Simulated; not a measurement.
```xyz
48
Lattice="5.5034 7.2383 -0.0009 5.5022 -7.2369 -3.6517 -1.8312 7.2368 -7.2989" Properties=species:S:1:pos:R:3 pbc="T T T"
Hf     5.5044     8.7568    -4.5708
Hf     3.6584     1.5256    -4.5441
Hf     3.6711     1.5184    -0.9202
Ti     5.5031    -5.6965    -4.5647
Hf     3.6689     1.5214    -8.2067
Hf     7.3393     1.5231    -4.5639
Hf     5.5124     8.7622    -8.2256
Hf     7.3426     1.5075    -8.2116
Hf     5.5170     5.7123   -10.0573
Hf     3.6722    12.9563    -6.3798
Hf     3.6630    -1.5243    -6.3758
Hf     5.5065     5.7165    -6.3947
Ti     5.5035     5.6976    -2.7378
Hf     1.8328     5.7304    -6.3898
Hf     1.8332     5.7196    -2.7306
Hf     3.6672    -1.5220    -2.7386
Si     5.4995    -0.7719    -8.2153
Si     3.7109     6.4288    -4.5276
Si     9.2289    -0.8041    -4.5937
Si     5.5002    -0.7915    -4.5629
Si     3.6763     6.4368    -8.2204
Si     7.2958     6.4290    -4.5228
Si     1.7781    -0.8019    -0.9393
Si     7.3407     6.4674    -8.2258
Si    -0.0377     8.0460    -6.4221
Si     3.6759     8.0099    -6.3862
Si     3.7262     8.0400    -2.7115
Si     5.4991     0.8011    -6.3810
Si     5.5063     0.7926    -2.7397
Si     1.8347     0.7706    -6.3757
Si     1.7777     0.8052    -2.7088
Si     7.3830     8.0471   -10.0795
Si     5.5071     3.6131    -8.2183
Si     9.1726     3.6133    -8.2100
Si     3.6901    -3.6504    -4.5611
Si     5.5021     3.6431    -4.5398
Si     5.5025     3.6416    -0.9374
Si     1.8316     3.6242    -4.5585
Si     7.3183    -3.6523    -4.5699
Si     1.8352     3.6200    -8.2151
Si     5.5062    10.8629    -6.3923
Si     3.6683     3.6248    -6.3831
Si     3.6882     3.6534    -2.7327
Si     0.0019     3.5964    -2.7134
Si     3.6732     3.5948   -10.0616
Si     7.3402     3.6179    -6.3864
Si     7.3165     3.6515    -2.7414
Si     1.8416    10.8507    -6.3911
```

Computed with PBE (plane waves to 420 eV, PAW). No spin–orbit coupling; the runs are not spin-polarised. Its k-point mesh 4×4×4, Fermi–Dirac width 0.05 eV.

Question: Work out from the relaxed cell above the composition and order of this alloy, its volume per atom and its metal–silicon bond lengths (leaving out the Si–Si bonds).

Answer: A 48-atom cell of (Ti,Hf)Si2 started in the ZrSi2 (C49) type structure, site fractions Ti 0.125, Hf 0.875, short-range order +0.05 among the nearest mixed sites of the first mixed sublattice (0 is random, a negative value favours unlike neighbours), space group P-1 at the end.
```
Property                                                                                          Result
---------------------------------------------------------  ---------------------------------------------
volume per atom                                                                                 16.15 Å³
Hf–Si bonds (within 1.22 times the sum of covalent radii)  2.786 Å on average, from 2.670 to 2.998 (140)
Si–Ti bonds (within 1.22 times the sum of covalent radii)   2.735 Å on average, from 2.631 to 2.943 (20)
```
